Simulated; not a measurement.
# NiSi, point defects

The reference is an 8-atom supercell of NiSi (space group Pnma, No. 62; a = 5.105 Å, b = 3.360 Å, c = 5.504 Å; non-magnetic) at its relaxed geometry.

One neutral defect a cell, atoms relaxed at fixed cell.

Method: DFT with PBEsol, PAW potentials and a 420 eV plane-wave cutoff, no spin-orbit coupling, earlier PAW set.

| case | largest displacement of a host atom from its site in the perfect cell | pressure |
|---|---|---|
| perfect supercell | – | 0.0 GPa |
| C on a Si site | not given | (withheld) |
| Ni on a Si site (antisite), symmetric start | 0.27 Å | -3.2 GPa |
| Cu on a Si site | 0.22 Å | (withheld) |
| Si vacancy, symmetric start | 0.13 Å | -8.3 GPa |

### Question
Some entries are withheld; estimate them.

### Answer

- C on a Si site, pressure: -7.7 GPa
- Cu on a Si site, pressure: -0.6 GPa

In so small a cell the defect repeats every few ångströms: this is an ordered compound, not a dilute defect. Defects with a symmetric start kept the site's symmetry and may sit on a saddle; the others started slightly shaken. Seeded moments were not kept for C on a Si site, the base, Ni on a Si site (antisite) and Cu on a Si site and more. Spin-polarised in the final run: C on a Si site, Ni on a Si site (antisite), Cu on a Si site and Si vacancy; the other runs are not.
